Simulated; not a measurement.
The reference is SnTe in the rock salt structure (space group Fm-3m, No. 225; a = 6.3712 Å).

Calculations: DFT with r2SCAN, PAW potentials and a 500 eV plane-wave cutoff, no spin-orbit coupling, earlier PAW set.

One change was made to it. Results:

| quantity | base | after |
|---|---|---|
| shortest interatomic distance | 6.020 bohr | 5.933 bohr |
| band gap | 0.13 eV | zero |

Task: Which change produced these results?
A) pressure 0.9 GPa
B) pressure 2.1 GPa
C) pressure −1 GPa
D) pressure 15 GPa

Result: B, pressure 2.1 GPa. For comparison, the shortest interatomic distance in the other runs: pressure 0.9 GPa gives 5.981 bohr; pressure −1 GPa gives 6.069 bohr; pressure 15 GPa gives 5.605 bohr.

With Te present, leaving out spin-orbit coupling can change the band edges. Load acts through the strain it causes; cell and atoms are relaxed under it. No phonon test of stability was made. Competing high-pressure phases were not computed. All final runs are without spin polarisation. The zero or small gap of SnTe can change with the level of theory.
